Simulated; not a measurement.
## Response to strain in GaN

Base system: GaN in the zinc blende structure (space group F-43m, No. 216; a = 4.549 Å). Axes: x, y, z lie along the cube axes.

Strains are applied to the cell and any free atomic positions relax; under biaxial strain the out-of-plane vector relaxes too.

All numbers come from PBE/PAW, scalar-relativistic without spin-orbit coupling.

```tsv
biaxial strain, plane normal [111], relaxed out of plane (%)	band gap (eV)
0	1.54
0.42	1.47
0.83	1.41
1.25	1.34
1.67	?
2.08	1.21
2.5	1.14
```

Task: Fit E_g = E₀ + Dε (ε in %) to the rows shown and predict the withheld row.

Result: Least squares on the printed values gives E₀ = 1.54 eV, D = -159 meV per % of strain (largest residual 0.00 eV); this predicts 1.27 eV, and the run gives 1.27 eV, in agreement.

Stability against distortions was not tested. This is not the structure that GaN has at room temperature and ambient pressure.
